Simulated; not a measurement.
Li2O2 (P6₃/mmc, No. 194), treated with LDA (plane waves, PAW).

Settings: plane-wave cutoff 500 eV, 18×18×6 k mesh (along the axes of the cell as run), gaussian smearing 0.02 eV, scalar-relativistic PAW data made under PBE.

Cell (relaxed at this level):

```yaml
crystal:
  lattice:
    - [3.05994, 0.00000, 0.00000]
    - [-1.52997, 2.64998, 0.00000]
    - [0.00000, 0.00000, 7.41151]
  atoms:
    - { symbol: Li, position: [0.00000, 0.00000, 0.00000] }
    - { symbol: Li, position: [0.00000, 0.00000, 0.50000] }
    - { symbol: Li, position: [0.33333, 0.66667, 0.25000] }
    - { symbol: Li, position: [0.66667, 0.33333, 0.75000] }
    - { symbol: O, position: [0.33333, 0.66667, 0.64843] }
    - { symbol: O, position: [0.66667, 0.33333, 0.35157] }
    - { symbol: O, position: [0.66667, 0.33333, 0.14843] }
    - { symbol: O, position: [0.33333, 0.66667, 0.85157] }
```

Problem. What does this level give for the band gap?

Solution. 
- band gap = 2.32 eV (on the SCF k mesh)

Note: the relaxation could not lower the start's symmetry, so the cell can be a saddle point above a distorted one; the volume lies 8 % below that of the published cell.

Static lattice: no zero-point or thermal effects.

The program is a quantum-chemistry and plane-wave code.
